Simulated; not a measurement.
Take Na2S in the anti-fluorite structure (space group Fm-3m, No. 225; a = 6.501 Å) as the base. Axes: x, y, z lie along the cube axes.

The values are results of PBEsol, PAW, 420 eV (spin-orbit coupling left out), not measurements.

Perturbation: uniaxial strain ε_zz = −2.50 %, all other strain components held at zero, atoms relaxed at fixed cell.

Question: Predict the stress tensor and what it implies for the stiffness.

Answer: Stress of the strained cell less that of the base (GPa, compression positive):
```
   0.46    0.00    0.00
   0.00    0.46    0.00
   0.00    0.00    1.43
```

Then −Δσ_ii/ε with ε = -0.0250 gives secant stiffness values (nonlinear terms included at this strain): C33 ≈ 57 GPa, C13 ≈ 18 GPa and C23 ≈ 18 GPa.

Stability against distortions was not tested.
